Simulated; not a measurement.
Results of PBE0 (plane waves, PAW) for cubic perovskite BaHfO₃.

Run with plane-wave cutoff 520 eV, 6×6×6 k mesh, scalar-relativistic PAW data made under PBE.

Computed at the level's own relaxed cell.

Elastic tensor (GPa, Voigt notation, ions relaxed):

```
  339.6    86.4    86.4     0.0     0.0     0.0
   86.4   339.6    86.4     0.0     0.0     0.0
   86.4    86.4   339.6     0.0     0.0     0.0
    0.0     0.0     0.0    98.9     0.0     0.0
    0.0     0.0     0.0     0.0    98.9     0.0
    0.0     0.0     0.0     0.0     0.0    98.9
```

Worked from these constants: the tetragonal shear constant is C′ = (C11 − C12)/2 = 126.6 GPa against C44 = 98.9 GPa, so the C44 shear is the softer. The Zener ratio C44/C′ is 0.78 (1 for an isotropic solid), and the Cauchy pressure C12 − C44 is -12.5 GPa. With C11 + 2C12 = 512.4 GPa all three Born conditions hold; they don't test modes at the zone boundary.

Note: the relaxation could not lower the start's symmetry, so the cell can be a saddle point above a distorted one.

Spin–orbit coupling is not included.
